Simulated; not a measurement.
The parent structure is Mg in the hcp (Mg type) structure (space group P6_3/mmc, No. 194; a = 3.1952 Å, c = 5.1966 Å; relaxed with 0.1 eV smearing). Axes: x lies along a and z along c of the hexagonal cell.

Level of theory: PBE (PAW, no spin-orbit coupling).

Strains are applied to the cell and any free atomic positions relax.

One change was made to it. Results:

```json
[
 {"quantity": "energy relative to the base (free energy F)", "base": "0 meV/atom", "after": "+1.1 meV/atom"},
 {"quantity": "pressure (mean of the normal stresses, compression positive)", "base": "0.0 GPa", "after": "0.6 GPa"},
 {"quantity": "shortest interatomic distance", "base": "3.187 Å", "after": "3.147 Å"}
]
```

Problem. Which change produced these results?
(A) uniaxial strain ε_xx = −2.50 %
(B) uniaxial strain ε_xx = −3.00 %
(C) uniaxial strain ε_xx = −1.00 %
(D) uniaxial strain ε_xx = −1.50 %

Solution. D, uniaxial strain ε_xx = −1.50 %. For comparison, the shortest interatomic distance in the other runs: uniaxial strain ε_xx = −1.00 % gives 3.163 Å; uniaxial strain ε_xx = −2.50 % gives 3.115 Å; uniaxial strain ε_xx = −3.00 % gives 3.099 Å.

Stability against distortions was not tested.
